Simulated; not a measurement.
**A computed series for ScAl3: response to strain**

Consider ScAl3 in the Cu3Au type structure (space group Pm-3m, No. 221; relaxed with 0.1 eV smearing).

```
CELL_PARAMETERS angstrom
      4.10667     0.00000     0.00000
      0.00000     4.10667     0.00000
      0.00000     0.00000     4.10667
ATOMIC_POSITIONS crystal
  Sc 0.00000 0.00000 0.00000
  Al 0.00000 0.50000 0.50000
  Al 0.50000 0.00000 0.50000
  Al 0.50000 0.50000 0.00000
```

Cartesian axes are those of the cell as printed.

Strains are applied to the cell and any free atomic positions relax; under biaxial strain the out-of-plane vector relaxes too.

The values are results of PBE, scalar-relativistic without spin-orbit coupling, not measurements.

```csv
"biaxial strain, plane normal [001], relaxed out of plane (%)",out-of-plane strain (%)
0,0.00
0.6,-0.27
1.2,-0.54
1.8,-0.82
2.4,?
3,-1.39
```

Fit ε⊥ = −νε + γε² (strains in %) to the rows shown and predict the withheld row.

Least squares on the printed values gives ν = 0.44 (the biaxial Poisson response) and γ = -0.007 (largest residual 0.00 %); this predicts -1.10 %, and the run gives -1.10 %, in agreement.

No phonon test of stability was made. All final runs are without spin polarisation.
